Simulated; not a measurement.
Abridged output:

```
Pseudopotential: Te, paw, valence charge 16
Pseudopotential: Mo, paw, valence charge 14
Crystal: 3 atoms, lattice volume = 84.854 Å³
Basis set: ecut = 500 eV, 2177 PW (Γ), exchange–correlation on 108×108×240 points (64 copies of the dense FFT grid, shifted against one another)
Bands: 27, of which v1, the nominal top of the filled ones, is band 23 counted from 1 (22 counted from 0)
Symmetry: 12 space group operations
k-points: 48 of 605 (time reversal used)
Functional: x = r2scan, c = r2scan + rvv10(b = 11.95, C = 0.0093); τ floored in thin density (d = 2e-4 eV/Å³)
SCF iter   1: F=—  HF=-18952.558765 eV  |F-HF|=—  |Δ(HF+E_count)|=         —  Δρ=8.47e-3  dr2=1.15e-1  dr2_τ=2.07e-2  ethr=1.77e-3  ⟨swp⟩=6.3  Hψ=5650  notcnv=0
SCF iter   2: F=—  HF=-18952.587132 eV  |F-HF|=—  |Δ(HF+E_count)|=   2.84e-2  Δρ=4.40e-3  dr2=2.21e-2  dr2_τ=6.60e-3  ethr=2.49e-4  ⟨swp⟩=2.9  Hψ=2297  notcnv=0
SCF 1 converged in 9 iterations: F = -18952.590204 eV  dr2 = 7.18e-11
SCF converged after 9 iterations
Free energy (F): -18952.590204 eV
Internal energy: -18952.590203 eV  (E = F + TS)
E sigma→0 (E₀):  -18952.590204 eV
Entropy (-TS):   -0.000001 eV (-0.000 meV/atom)
Fermi energy:    10.739340 eV
--- Forces (eV/Å), atoms counted from 1 ---
  atom   1  Te     0.00000000     0.00000000    -0.00130187
  atom   2  Mo    -0.00000000    -0.00000000    -0.00000000
  atom   3  Te     0.00000000     0.00000000     0.00130187
--- Stress (GPa, compression-positive) ---
        0.000562      -0.000000      -0.000000
        0.000000       0.000562      -0.000000
       -0.000000      -0.000000       0.001784
  P = ⅓ Tr σ = 0.0010 GPa (0.010 kbar)
```

Task: What was computed, and what are the main results?

Result: MoTe2, 3 atoms in the cell, with r2SCAN+rVV10 (plane waves to 500 eV, PAW, no spin-orbit coupling). The last SCF converged to F = -18952.590204 eV, or -6317.5301 eV per atom, at a pressure of 0.00 GPa. The total energy compares only with runs of the same code, potentials and settings.

With Te present, leaving out spin-orbit coupling can change the band edges. Stability against distortions was not tested. The cell was made from MoTe2 in the 2H-MoS2 type structure (space group P6_3/mmc, No. 194; layered, stacked along the Cartesian z axis) by this change: the layers are restacked (one layer a cell, next layer not shifted, start P-6m2; a/√3 is a third of the long diagonal of a hexagonal layer's cell, and shifts in brackets are in units of the in-plane vectors) and relaxed.
